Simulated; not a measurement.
**A computed series for Mg2Sn: response to strain**

Take Mg2Sn (space group Fm-3m, No. 225; a = 6.8176 Å; relaxed with 0.1 eV smearing) as the base. Axes: x, y, z lie along the cube axes.

Strains are applied to the cell and any free atomic positions relax; under biaxial strain the out-of-plane vector relaxes too; under stress the whole cell relaxes.

Levels (PAW): PBE (420 eV, no spin-orbit coupling); PBEsol (420 eV, no spin-orbit coupling).

The base cell above is that of PBE; each level relaxes its own structures.

Notes on the quantities. energy relative to the base: free energy F.

```json
[
 {"case": "biaxial strain −3.56 %, plane normal [001], relaxed out of plane", "energy relative to the base, PBE": "+18 meV/atom", "energy relative to the base, PBEsol": "+18 meV/atom"},
 {"case": "biaxial strain −1.11 %, plane normal [001], relaxed out of plane", "energy relative to the base, PBE": "+1.6 meV/atom", "energy relative to the base, PBEsol": "+1.7 meV/atom"},
 {"case": "biaxial strain +0.79 %, plane normal [001], relaxed out of plane", "energy relative to the base, PBE": "+0.8 meV/atom", "energy relative to the base, PBEsol": "+0.8 meV/atom"},
 {"case": "biaxial strain −1.95 %, plane normal [111], relaxed out of plane", "energy relative to the base, PBE": "+5.9 meV/atom", "energy relative to the base, PBEsol": "+6.1 meV/atom"},
 {"case": "biaxial strain −0.53 %, plane normal [111], relaxed out of plane", "energy relative to the base, PBE": "+0.4 meV/atom", "energy relative to the base, PBEsol": "+0.4 meV/atom"},
 {"case": "biaxial strain +2.64 %, plane normal [111], relaxed out of plane", "energy relative to the base, PBE": "+9.6 meV/atom", "energy relative to the base, PBEsol": "+9.9 meV/atom"},
 {"case": "biaxial strain +3.52 %, plane normal [111], relaxed out of plane", "energy relative to the base, PBE": "+17 meV/atom", "energy relative to the base, PBEsol": "+17 meV/atom"},
 {"case": "biaxial strain +4.98 %, plane normal [111], relaxed out of plane", "energy relative to the base, PBE": "+32 meV/atom", "energy relative to the base, PBEsol": "+33 meV/atom"},
 {"case": "uniaxial strain ε_zz = −0.19 %", "energy relative to the base, PBE": "0.0 meV/atom", "energy relative to the base, PBEsol": "0.0 meV/atom"},
 {"case": "uniaxial stress, 3 GPa tension along z", "energy relative to the base, PBE": "+13 meV/atom", "energy relative to the base, PBEsol": "+12 meV/atom"},
 {"case": "strain tensor (xx, yy, zz, yz, xz, xy) = (−0.96, +0.61, −0.24, −0.97, −0.21, +1.47) %", "energy relative to the base, PBE": "+3.6 meV/atom", "energy relative to the base, PBEsol": "+3.7 meV/atom"},
 {"case": "strain tensor (xx, yy, zz, yz, xz, xy) = (−0.43, +1.47, +0.23, −0.87, −0.17, −1.72) %", "energy relative to the base, PBE": "+4.6 meV/atom", "energy relative to the base, PBEsol": "+4.8 meV/atom"}
]
```

The two levels differ by at most about 1.4 meV/atom. They put the cases in the same order.

Beyond what the load breaks, stability against distortions was not tested.
